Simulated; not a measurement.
Effect of uniaxial strain ε_zz = +1.50 % on BN

Start from BN in the zinc blende structure (space group F-43m, No. 216; a = 3.606 Å). Axes: x, y, z lie along the cube axes.

One thing is altered: uniaxial strain ε_zz = +1.50 %, all other strain components held at zero, atoms relaxed at fixed cell.

All numbers come from PBEsol, no spin-orbit coupling. Settings: 16×16×16 k-points, 0.05 eV Fermi–Dirac smearing.

| quantity | base | changed | shift |
|---|---|---|---|
| volume per atom | 5.86 Å³ | 5.95 Å³ | +0.09 Å³ |
| space group | F-43m (No. 216) | I-4m2 (No. 119) | – |
| shortest interatomic distance | 1.561 Å | 1.569 Å | +0.008 Å |
| energy relative to the base (free energy F) | 0 meV/atom | +3.2 meV/atom | +3.2 meV/atom |
| band gap | 4.30 eV | 4.15 eV | -0.15 eV |
| gap character | – | indirect, Γ → X | – |
| smallest direct gap | 8.81 eV | 8.65 eV | -0.153 eV |
| electron mass | 0.89 mₑ along k, 0.29 mₑ across (at X) | 0.88 mₑ along k, 0.30 mₑ across (at X) | – |
| valence-band top at Γ (three highest levels, from the VBM) | 0.00, 0.00, 0.00 eV | 0.00, 0.00, -0.15 eV | – |
| valley order (the lowest conduction-band minima on the path, energy above the VBM, named in the base's zone) | X along ⟨100⟩ 4.30 eV | X along [010] 4.15 eV; X along [001] 4.40 eV | – |
| stress (xx, yy, zz, yz, xz, xy; compression positive) | – | (-2.54, -2.54, -11.69, 0.00, 0.00, 0.00) GPa | – |

Effective masses come from finite differences of ±0.01 Å⁻¹. Along k means along the line from Γ to the band edge. No phonon test of stability was made. Labels are those of the standard path for the cell's own space group.
